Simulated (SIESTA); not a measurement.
Input and output of a self-consistent single point for a (001) slab of YCu5 (cut from a parent of space group no. 191; 12 atoms in the cell) (SIESTA).

Method: LDA PW92, numerical atomic orbitals DZP, PseudoDojo LDA standard norm-conserving potentials (rewritten from UPF to PSML) run with SIESTA.

The change in words: vacuum of 6 angstrom (first run: 14 Å); Slab.DipoleCorrection: default → vacuum. Reference geometry:
```
CELL_PARAMETERS angstrom
      4.98769     0.00000     0.00000
     -2.49385     4.31947     0.00000
      0.00000     0.00000    20.03210
ATOMIC_POSITIONS crystal
  Y  0.00000 0.00000 0.44981
  Cu 0.33333 0.66667 0.44981
  Cu 0.66667 0.33333 0.44981
  Cu 0.50000 0.00000 0.34944
  Cu 0.50000 0.50000 0.34944
  Cu 0.00000 0.50000 0.34944
  Y  0.00000 0.00000 0.65056
  Cu 0.33333 0.66667 0.65056
  Cu 0.66667 0.33333 0.65056
  Cu 0.50000 0.00000 0.55019
  Cu 0.50000 0.50000 0.55019
  Cu 0.00000 0.50000 0.55019
```

Reference input (self-consistent single point, DFT, LDA PW92, numerical atomic orbitals DZP, PseudoDojo LDA standard norm-conserving potentials (rewritten from UPF to PSML)): XC.functional = LDA; XC.authors = PW92; potentials = PseudoDojo LDA standard; PAO.BasisSize = DZP; PAO.EnergyShift = 0.01 Ry; MeshCutoff = 300 Ry; kgrid.MonkhorstPack = 4 4 1; OccupationFunction = FD; ElectronicTemperature = 0.1 eV; MaxSCFIterations = 150; SCF.Mixer.Method = Pulay; SCF.Mixer.Weight = 0.1. This run's input differs from it in these lines:

```diff
@@ -14,3 +14,3 @@
     -2.493846000    4.319468000    0.000000000
-     0.000000000    0.000000000   20.032098000
+     0.000000000    0.000000000   12.032105000
 %endblock LatticeVectors
@@ -18,14 +18,14 @@
 %block AtomicCoordinatesAndAtomicSpecies
-     0.000000000    0.000000000    9.010698098  1
-    -0.000002494    2.879646773    9.010698098  2
-     2.493848494    1.439821227    9.010698098  2
-     2.493846000    0.000000000    6.999996293  2
-     1.246923000    2.159734000    6.999996293  2
-    -1.246923000    2.159734000    6.999996293  2
-     0.000000000    0.000000000   13.032101707  1
-    -0.000002494    2.879646773   13.032101707  2
-     2.493848494    1.439821227   13.032101707  2
-     2.493846000    0.000000000   11.021399902  2
-     1.246923000    2.159734000   11.021399902  2
-    -1.246923000    2.159734000   11.021399902  2
+     0.000000000    0.000000000    5.010697935  1
+    -0.000002494    2.879646773    5.010697935  2
+     2.493848494    1.439821227    5.010697935  2
+     2.493846000    0.000000000    3.000000836  2
+     1.246923000    2.159734000    3.000000836  2
+     3.740769000    2.159734000    3.000000836  2
+     0.000000000    0.000000000    9.032104164  1
+    -0.000002494    2.879646773    9.032104164  2
+     2.493848494    1.439821227    9.032104164  2
+     2.493846000    0.000000000    7.021407065  2
+     1.246923000    2.159734000    7.021407065  2
+     3.740769000    2.159734000    7.021407065  2
 %endblock AtomicCoordinatesAndAtomicSpecies
@@ -44,2 +44,3 @@
 ElectronicTemperature        0.1 eV
+Slab.DipoleCorrection        vacuum
```

Log, with long lists cut:

```
        iscf     Eharris(eV)        E_KS(eV)     FreeEng(eV)     dDmax    Ef(eV) dHmax(eV)
   scf:    1   -50620.960563   -52745.879768   -52746.978051  4.235584  2.085324 93.893603
   scf:    2   -49124.101932   -52240.401776   -52240.899977  2.417894 -0.610467203.651486
   scf:    3   -53113.155492   -53651.131155   -53651.495604  1.585449 -2.108867 48.250020
   scf:    4   -53696.349021   -53736.553057   -53736.817594  0.417596 -2.155162 19.989797
   scf:    5   -53759.632093   -53752.984966   -53753.264995  0.104012 -2.474119  9.602532
   [... 11 lines left out ...]
   scf:   17   -53760.317988   -53760.318028   -53760.621013  0.000439 -2.800624  0.003265
   scf:   18   -53760.318012   -53760.318020   -53760.621014  0.000048 -2.800698  0.001358
   scf:   19   -53760.318046   -53760.318033   -53760.621015  0.000053 -2.800793  0.001266
   scf:   20   -53760.318043   -53760.318038   -53760.621015  0.000039 -2.800879  0.000698
SCF Convergence by DM+H criterion
max |DM_out - DM_in|         :     0.0000389649
max |H_out - H_in|      (eV) :     0.0006984365
SCF cycle converged after 20 iterations

Using DM_out to compute the final energy and forces

siesta: E_KS(eV) =           -53760.3180

siesta: E_KS - E_eggbox =    -53760.3180

siesta: Atomic forces (eV/Ang):
     1    0.000000   -0.000000   -0.227602
     2    0.000014   -0.000009   -0.173228
     3   -0.000014    0.000009   -0.173228
     4    0.000000    0.000000    0.732613
     5   -0.000000   -0.000000    0.732619
     6    0.000000   -0.000000    0.732613
     7   -0.000000   -0.000000   -0.721720
     8    0.000009   -0.000005   -0.446331
     9   -0.000009    0.000005   -0.446331
    10   -0.000000    0.000000   -0.007339
    11   -0.000000    0.000000   -0.007339
   [... lines left out ...]
siesta: FreeEng =    -53760.621015
siesta: Cell volume =        259.221788 Ang**3
siesta:         -87.34843991        -64.80332679  kBar
   [... lines left out ...]
     1    -0.180954   11.180954  Y
     2    -0.033579   19.033579  Cu
     3    -0.033579   19.033579  Cu
     4     0.108619   18.891381  Cu
     5     0.108619   18.891381  Cu
     6     0.108619   18.891381  Cu
     7    -0.136172   11.136172  Y
     8     0.273903   18.726097  Cu
     9     0.273903   18.726097  Cu
    10    -0.163127   19.163127  Cu
    11    -0.163125   19.163125  Cu
    12    -0.163127   19.163127  Cu
 Total     0.000000
```

The run converged in 20 iterations. Against the reference run the free energy hardly moves (within 1 meV/atom) and the largest force goes from 0.763 to 0.733 eV/Å.

The starting cell comes from a database of computed structures (which also holds hypothetical and non-ambient phases and stackings), without a prior relaxation at this level. The slab is cut from that crystal, and its faces are unrelaxed. Its lattice was rescaled by up to half a per cent. Spin polarisation is off. Values carry the incompleteness of an atom-centred basis.

Cost on one core of a shared machine: roughly 50 s.
